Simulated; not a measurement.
Consider this model of amorphous Al28O42Mo.

```xyz
71
Lattice="9.1140 0.0000 0.0000 0.0000 9.1140 0.0000 0.0000 0.0000 9.1140" Properties=species:S:1:pos:R:3 pbc="T T T"
Al     6.6896     6.4783     0.4654
Al     0.4243     3.5936     0.6864
Al     0.7812     5.1022     7.0451
Al     3.7474     2.5306     6.4533
Al     0.4042     2.1949     7.2839
Al     2.2139     4.2766     4.4589
Al     5.5521     8.2564     7.8328
Al     3.3891     6.5902     6.1052
Al     7.3435     0.5734     5.8830
Al     3.2311     2.2171     0.4673
Al     1.6520     8.3618     3.6061
Al     5.8626     5.5121     6.4693
Al     7.8611     1.2328     0.6248
Al     4.0345     0.8506     4.0548
Al     0.9476     1.8276     2.8077
Al     4.5098     3.7662     3.0367
Al     4.1486     4.7697     8.9002
Al     8.4238     6.9287     5.3612
Al     2.9419     7.9932     0.3798
Al     2.2747     5.8204     1.8847
Al     2.5937     0.0134     6.7341
Al     9.0183     8.2993     8.3016
Al     5.3149     0.3213     1.5857
Al     6.8418     2.1720     3.0000
Al     5.8413     7.3385     3.9293
Al     8.2201     7.9798     2.3695
Al     6.2875     3.1266     8.4359
Al     7.6091     3.6476     5.3170
O      0.0256     6.7642     6.9932
O      8.3392     7.2801     0.6113
O      1.6745     8.4988     8.3149
O      1.3772     4.2396     8.4284
O      7.1617     8.1619     4.9647
O      9.1117     3.6338     6.2999
O      3.6938     3.3297     4.8541
O      4.2652     2.9144     8.1430
O      4.9245     6.4623     5.1496
O      6.1467     1.8522     0.5938
O      2.0072     5.4054     5.7962
O      5.5402     7.9424     0.5043
O      0.2168     0.1566     3.0064
O      4.0687     0.9028     5.8089
O      6.2940     0.5966     7.2634
O      6.5134     6.7687     7.6103
O      2.1518     1.7986     7.1002
O      8.9456     0.5562     6.6902
O      3.2389     6.1711     0.4265
O      3.2021     5.1468     3.2414
O      3.8465     7.9403     7.4006
O      8.2932     2.7462     8.6143
O      3.8298     3.6807     1.3159
O      4.9888     1.9053     2.9683
O      0.9158     3.3460     3.7850
O      6.3634     3.7294     6.6927
O      6.3170     3.9623     3.2738
O      5.9920     4.7969     0.1425
O      4.7619     8.5402     3.2295
O      2.3930     0.9501     3.5249
O      4.1925     5.3091     7.1839
O      0.6856     5.0128     1.7595
O      0.0918     6.8818     3.7265
O      7.2931     1.9328     4.7518
O      2.3106     7.9978     5.3010
O      8.3810     2.5920     2.0414
O      3.7074     0.5254     0.7174
O      7.0373     0.3476     2.2361
O      7.3711     5.4978     5.1972
O      1.5511     2.2232     1.0903
O      6.8427     6.6451     2.5628
O      2.1773     7.5987     2.0684
Mo     8.2900     4.9126     3.1561
```

These are PBE, scalar-relativistic without spin-orbit coupling (plane waves to 420 eV, PAW) values and carry that method's errors. The run was not spin-polarised, so a moment on Mo, which could change its bonds, was not tried. The usual formal charges leave 6 electrons over, so the level spacing at the Fermi energy parts defect or band states and needn't be the band gap.

A CHGNet melt-quench gave the starting glass, which DFT then relaxed. O atoms were pushed apart under 1.9 Å during the dynamics, to hinder bonds among them. The hot cell started wider than the set density and was brought back towards it in steps. It is the lowest in DFT energy of 2 quenches. It is a model cell: composition and starting density were chosen by hand, and all elements were melted together. No dispersion term was used. Its density started from a set value of 3.24 and ended at 3.34 g/cm³. The simulated quench (nominally 340 K/ps over its main leg) is rapid and tends to freeze in more defects than a deposited or slowly cooled glass has. One small periodic cell is one sample of the glass; other quenches scatter about these values. The volume was free in the relaxation, at fixed shape. Stress components on the final sampling reach 3.0 GPa. On a 2×2×2 Γ-centred mesh force components of up to 0.35 eV/Å stay, since the relaxation ran on the zone centre alone.

Cut-offs for bonds: Al-Al 2.66 Å, Al-O 2.28 Å, Al-Mo 2.85 Å, O-O 1.58 Å, O-Mo 2.42 Å, Mo-Mo 3.04 Å. Two cations that share two anions don't count as bonded, nor two that share one unless they lie closer than Al-Al 2.59 Å, Al-Mo 2.77 Å, Mo-Mo 2.95 Å.

**Question.** Give the coordination numbers, mean bond lengths and angles.

**Answer.** 
```
Quantity                                                                                                        Result
---------------------------------  -----------------------------------------------------------------------------------
Mean coordination of Al by anions  4.50 (15 with 4, 12 with 5, 1 with 6); 1 close contacts or bonds to cations besides
Mean coordination of O                                                            3.12 (3 with 2, 31 with 3, 8 with 4)
Mean coordination of Mo by anions                        5.00 (1 with 5); 1 close contacts or bonds to cations besides
Mean Al-O bond                                                                   1.861 Å (spread 0.090 Å, 126 counted)
Mean O-Mo bond                                                                     2.229 Å (spread 0.099 Å, 5 counted)
Bond angle at Al                                                                             mean 106.7°, spread 23.3°
Bond angle at O                                                                              mean 114.4°, spread 18.3°
Bond angle at Mo                                                                              mean 96.7°, spread 32.2°
```

The count for Mo hangs on the cut-off: a sixth O lies only just beyond it.

**Question.** List the pairs of like atoms that count as bonded by the rules above.

**Answer.** There are none by these rules.
